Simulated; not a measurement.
Where the default PAW files enter, the runs use the earlier of the program's two default sets.

Evanescent states of AlP (F-43m, zinc blende, 2 atoms a cell, 20.5 Å³ an atom) along the normal of (111)

All values below come from r2SCAN (plane waves, PAW).

No gap correction and no spin-orbit coupling; mid-gap is the computed energy nearest the middle.

Energies count from the valence-band top; κ is the least over a 12×12 mesh across the current.

```
E (eV)  κ (1/Å)  where
------  -------  -----
0.06      0.046      Γ
0.17      0.078      Γ
0.28      0.099      Γ
0.39      0.115      Γ
0.49      0.128      Γ
0.60      0.140      Γ
0.71      0.149      Γ
0.82      0.158      Γ
0.94      0.165      Γ
1.04      0.171      Γ
1.16      0.177      Γ
1.26      0.181      Γ
1.38      0.182  off Γ
1.49      0.167  off Γ
1.59      0.149  off Γ
1.71      0.125  off Γ
1.81      0.090  off Γ
```

Task: How thick must the barrier be to attenuate the transmission by 10^8 when the electrodes' Fermi level lies at 0.94 eV, and what attenuation does that film give at 1.04 eV?

Result: d = 8 ln 10 / (2 × 0.165) = 55.8 Å. At 1.04 eV it gives 8 × 0.171/0.165 = 8.3 decades.
